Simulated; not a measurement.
A computed series for Pb: pressure series

Base system: Pb in the fcc (Cu type) structure (space group Fm-3m, No. 225; a = 4.9311 Å).

Cell and atoms are relaxed at each pressure.

Computed with PBEsol (PAW; 420 eV plane waves; no spin-orbit coupling).

Notes on the quantities. enthalpy: H = E + PV relative to the base's energy.

| change | shortest interatomic distance | enthalpy |
|---|---|---|
| base | 3.487 Å | – |
| pressure −2 GPa | 3.540 Å | -0.38 eV/atom |
| pressure −1 GPa | 3.512 Å | -0.19 eV/atom |
| pressure 0.9 GPa | 3.467 Å | +0.17 eV/atom |
| pressure 2.1 GPa | 3.442 Å | +0.39 eV/atom |
| pressure 4.5 GPa | 3.399 Å | +0.81 eV/atom |
| pressure 9 GPa | (withheld) | +1.57 eV/atom |
| pressure 15 GPa | 3.269 Å | +2.52 eV/atom |
| pressure 22.5 GPa | 3.205 Å | +3.64 eV/atom |
| pressure 30 GPa | 3.155 Å | +4.70 eV/atom |

Some entries are withheld; estimate them.


- pressure 9 GPa, shortest interatomic distance: 3.335 Å

Load acts through the strain it causes; cell and atoms are relaxed under it. No phonon test of stability was made. Measured, Pb leaves this structure (for hcp) near 14 GPa (room temperature; as listed in arXiv:1906.07825).
